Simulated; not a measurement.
Given:

```xyz
3
Lattice="3.5371 0.0000 0.0000 -1.7686 3.0633 0.0000 0.0000 0.0000 7.8328" Properties=species:S:1:pos:R:3 pbc="T T T"
Te     0.0000     2.0422     2.1205
Mo     1.7686     1.0211     3.9164
Te     0.0000     2.0422     5.7123
```

No spin polarisation.

Level of theory: r2SCAN+rVV10 (plane waves to 500 eV, PAW, spin-orbit coupling left out), earlier PAW set. k-mesh 11×11×5 (Γ-centred); smearing 0.05 eV (Fermi–Dirac).

Q: Predict the band gap and gap character.

A: Band gap: 1.10 eV
Gap character (in this cell's own zone, which can be folded): indirect, H → K–Γ (40 % along)

With Te present, leaving out spin-orbit coupling can change the band edges. No phonon test of stability was made. The cell was made from MoTe₂ in the 2H-MoS2 type structure (space group P6_3/mmc, No. 194; layered, stacked along the Cartesian z axis) by this change: the layers are restacked (one layer a cell, next layer not shifted, start P-6m2; a/√3 is a third of the long diagonal of a hexagonal layer's cell, and shifts in brackets are in units of the in-plane vectors) and relaxed.

The program is a quantum-chemistry and plane-wave code.
